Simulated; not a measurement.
Starting structure for the (115) surface of silicon, 2 pairs of surface atoms bonded, B on one of 6 atoms under the surface, Cl on every dangling bond (bottom of the slab: built like the top, H on every dangling bond, free).

```xyz
60
Lattice="7.7357 0.0000 0.0000 1.9339 10.0490 0.0000 0.0000 0.0000 32.0000" Properties=species:S:1:pos:R:3 pbc="T T T"
Si     0.7795     0.0000     9.5079
Si     3.0883     0.0000     9.5079
Si     3.8679     2.2331    10.2974
Si     7.7357     2.2331    10.2974
Si     2.7135     6.3272    10.5606
Si     5.0223     6.3272    10.5606
Si     5.8018     8.5603    11.3501
Si     1.9339     8.5603    11.3501
Si     1.9339     2.6053    11.6133
Si     5.8018     2.6053    11.6133
Si     5.8018     4.8384    12.4028
Si     1.9339     4.8384    12.4028
Si     3.8679     8.9325    12.6660
Si     7.7357     8.9325    12.6660
Si     5.8018     1.1166    13.4555
Si     1.9339     1.1166    13.4555
Si     3.8679     5.2106    13.7187
Si     7.7357     5.2106    13.7187
Si     7.7357     7.4437    14.5082
Si     3.8679     7.4437    14.5082
Si     3.8679     1.4887    14.7714
Si     7.7357     1.4887    14.7714
Si     7.7357     3.7219    15.5609
Si     3.8679     3.7219    15.5609
Si     5.8018     7.8159    15.8241
Si     1.9339     7.8159    15.8241
Si     0.0000     0.0000    16.6136
Si     3.8679     0.0000    16.6136
Si     5.8018     4.0940    16.8768
Si     1.9339     4.0940    16.8768
Si     1.9339     6.3272    17.6663
Si     5.8018     6.3272    17.6663
Si     5.8018     0.3722    17.9295
Si     1.9339     0.3722    17.9295
Si     1.9339     2.6053    18.7190
Si     5.8018     2.6053    18.7190
B      7.7357     6.6994    18.9822
Si     3.8679     6.6994    18.9822
Si     3.8679     8.9325    19.7717
Si     7.7357     8.9325    19.7717
Si     7.7357     2.9775    20.0349
Si     3.8679     2.9775    20.0349
Si     3.0883     5.2106    20.8244
Si     8.5153     5.2106    20.8244
Si     1.9339     9.3047    21.0876
Si     5.8018     9.3047    21.0876
Si     3.0883     1.4887    21.8771
Si     0.7795     1.4887    21.8771
H      2.3013     9.8060     8.1073
H      5.4344     9.8060     8.1073
H      3.8679     3.1634     9.1462
H      7.7357     3.1634     9.1462
H      2.3013     6.0841     9.1600
H      5.4344     6.0841     9.1600
Cl     3.6815     5.5604    22.8400
Cl     7.9221     5.5604    22.8400
Cl     1.9339     7.9659    22.7442
Cl     5.8018     7.9659    22.7442
Cl     3.6815     1.8385    23.8927
Cl     7.9221     1.8385    23.8927
```

Calculation: PBE (plane waves to 420 eV, PAW).

Slab: 60 atoms, 15.8 Å thick at the start with caps and adatoms; k 4x3x1, smearing 0.025 eV, dipole-corrected; 8 atoms held, the rest relaxed; no symmetry held; spin-polarised, no spin-orbit, no U. Held atoms (counted from 1): 21, 22, 23, 24, 25, 26, 27, 28.

Problem. Which atoms move most when this structure relaxes, how far, and what energy is gained?

Solution. the energy falls by 3.59 eV. It is one candidate, not shown to be the stable structure of the face. Moves over a fifth of the largest (Å, atoms counted from 1):

```
atom     Δx     Δy     Δz
----  -----  -----  -----
Cl56  -0.32   0.06  -0.55
Si44  -0.18   0.16  -0.46
Cl57  -0.04   0.50   0.11
Cl58  -0.08   0.42   0.09
Cl59   0.17   0.09  -0.40
Cl60  -0.14   0.18  -0.38
Cl55   0.01  -0.08  -0.33
Si48  -0.08   0.08  -0.27
H49   -0.19  -0.10   0.19
Si47   0.06   0.01  -0.28
H53   -0.20  -0.08   0.18
Si32   0.24   0.05   0.12
H50    0.16  -0.12   0.17
Si43  -0.03  -0.01  -0.26
Si40   0.01  -0.22  -0.09
Si31  -0.18   0.08   0.04
H54    0.14  -0.06   0.13
Si35  -0.03  -0.03  -0.18
Si41   0.07   0.11  -0.12
Si42  -0.12   0.05  -0.11
Si5   -0.07   0.05   0.13
Si1   -0.06   0.04   0.13
Si2    0.05   0.02   0.12
Si45  -0.01   0.10  -0.08
```

Path of the relaxation:

```
step  E − E_final (eV)  largest force component (eV/Å)
----  ----------------  ------------------------------
1                3.592                           1.998
2                0.938                           0.805
3                0.326                           0.667
4                0.050                           0.298
5                0.018                           0.176
6                0.003                           0.057
7                0.000                           0.037
8                0.000                           0.014
```
